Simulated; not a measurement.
Take SrHfO$_{3}$ in the cubic perovskite structure (space group Pm-3m, No. 221; a = 4.106 Å) as the base.

One thing is altered: cell and atoms relaxed at a pressure of 7.5 GPa.

Levels (PAW, earlier PAW set): PBEsol (420 eV, scalar-relativistic without spin-orbit coupling); PBEsol+SOC (600 eV, spin-orbit coupling included).

The geometry is relaxed with PBEsol.

| Item | Value |
|---|---|
| PBEsol lowest conduction level above the VBM at special points | Γ 3.79 eV; X 4.41 eV; R 6.35 eV; M 6.79 eV |
| PBEsol gap character | indirect, R → Γ |

With PBEsol+SOC at the same geometry, the lowest conduction level above the VBM at special points changes from Γ 3.79 eV; X 4.41 eV; R 6.35 eV; M 6.79 eV to Γ 3.69 eV; X 4.38 eV; R 6.28 eV; M 6.67 eV; the gap character becomes direct at Γ (PBEsol: indirect, R → Γ); the hole mass (degenerate bands, along [100]) comes out as 0.30, 2.5 mₑ (at Γ).

Single points use the geometry relaxed with PBEsol. Their cutoffs differ, which shifts pressures a little. Differences between runs with and without spin-orbit coupling are approximate. Spin-orbit coupling, missing from the scalar runs, can matter with Hf. Load acts through the strain it causes; cell and atoms are relaxed under it. Masses are band curvatures over ±0.01 Å⁻¹ around the edge. No phonon test of stability was made. No other phases were tried under pressure. Many cubic perovskites are stable only at high temperature; tilts and polar distortions were not tested.
